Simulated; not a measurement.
## Effective masses and thermopower of CdTe under load (space group Imm2)

Input:

```yaml
crystal:
  lattice:
    - [0.04197, 3.28655, 3.18727]
    - [3.28655, 0.04197, 3.18727]
    - [3.32852, 3.32852, 0.00000]
  atoms:
    - { symbol: Cd, position: [0.00258, 0.00258, 0.99742] }
    - { symbol: Te, position: [0.24742, 0.24742, 0.25258] }
```

These are PBEsol with spin-orbit coupling, rigid bands (plane waves, PAW) values and carry that method's errors. Condition of this run: uniaxial stress along [110] of -1 GPa (compression positive) (the target of the relaxation). Geometry: cell and atoms relaxed with PBEsol, then loaded as said.

| Item | Value |
|---|---|
| band gap | 0.31 eV |
| hole conductivity mass (300 K, dilute) | 0.41 (x), 0.41 (y), 0.36 (z) mₑ |
| effective density of states N_v (300 K) | 5.7e18 cm⁻³ |
| density-of-states mass, holes | 0.37 mₑ |
| Seebeck coefficient, p-type 1e19 cm⁻³, 300 K | 219 μV/K |
| best p-type power factor at 300 K for τ = 10 fs (best axis; densities from 1e16 to 1e21 cm⁻³ tried, whether or not they can be reached) | 5.0 μW/(cm·K²) at 1e20 cm⁻³ |

Rigid bands; masses and Seebeck coefficients take one relaxation time τ for all states and one kind of carrier; polarons and phonon drag are left out. The axes x, y and z are the cubic ones. The equal values along x and y hide an in-plane anisotropy: holes are heavier along [110], the axis of the tension, than along [1-10].

CdTe under load (space group Imm2) is the ordinary zincblende form (space group No. 216 without load), its symmetry lowered by the tension along [110].
